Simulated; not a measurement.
O on the 1x1 (100) surface of rock-salt TiC (cut with top plane C + Ti), one in a 1x1 cell, energies for each (9.4 Å²). Energies are against ½ O2(g), without zero-point or thermal terms; each row is named by its start.

Host crystal: rock-salt TiC, a metal or without a clear band gap (PBE).

Method: PBE (plane waves to 420 eV, PAW).

Slab: 9 atoms, 6.6 Å thick at the start under the adsorbate (thin: gaps and levels are the slab's own); k 10x10x1, smearing 0.1 eV, dipole-corrected; 4 atoms held, the rest relaxed; each run with such symmetry as its start has; spin where the adsorbate may keep a moment, no spin-orbit, no U, no dispersion correction.

A negative adsorption energy means that the adsorbate is more stable on the surface than in its reference. Starts that drift may end in the same place. Heights count from the host atoms within 0.3 Å of the top one.

| starting site | E_ads (eV) | height (Å) | nearest host atom (Å) | bonded to | Δ work function (eV) | lateral drift (Å) | moment (μB) |
|---|---|---|---|---|---|---|---|
| top C (the adsorbate paired with a surface C atom) | -1.99 | 1.31 | C 1.34 | C + 4 Ti | 1.06 | 0.0 | 0.0 |
| top Ti | ___ | 1.77 | Ti 1.68 | Ti | ___ | 0.0 | 0.3 |
| hollow C-C-Ti-Ti | ___ | 1.33 | Ti 1.97 | 2 Ti | 2.16 | 0.0 | – |
| bridge C-Ti (span 2.2 Å) (the adsorbate paired with a surface C atom) | -2.36 | 1.22 | C 1.36 | C + 3 Ti | 0.62 | 0.6 | – |

**Question.** Some entries are withheld; supply them.

**Answer.** 
- top Ti, E_ads (eV): 0.53
- top Ti, Δ work function (eV): 4.83
- hollow C-C-Ti-Ti, E_ads (eV): -0.45
